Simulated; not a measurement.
CsCl-type MnPd was calculated with PBE (plane waves, PAW).

Numerical settings: plane-wave cutoff 520 eV, spin-polarised start, scalar-relativistic PAW data made under PBE.

Cell (relaxed at this level):

```
CELL_PARAMETERS angstrom
      3.12166     0.00000     0.00000
      0.00000     3.12166     0.00000
      0.00000     0.00000     3.12166
ATOMIC_POSITIONS crystal
  Mn 0.00000 0.00000 0.00000
  Pd 0.50000 0.50000 0.50000
```

Task: What does this level give for the magnetic moment (largest site, within a sphere)?

Result: 
- magnetic moment (largest site, within a sphere): 3.95 μB

Note: the magnetic order was assumed to be ferromagnetic (Mn and Pd moments parallel), not searched for or taken from measurement, whereas real MnPd is antiferromagnetic, with a tetragonal cell at room temperature; the relaxation could not lower the start's symmetry, so the cell can be a saddle point above a distorted one.

Moments are spin moments.

Computed values are for the static lattice.

Computing time: around 70 core-seconds (rough).
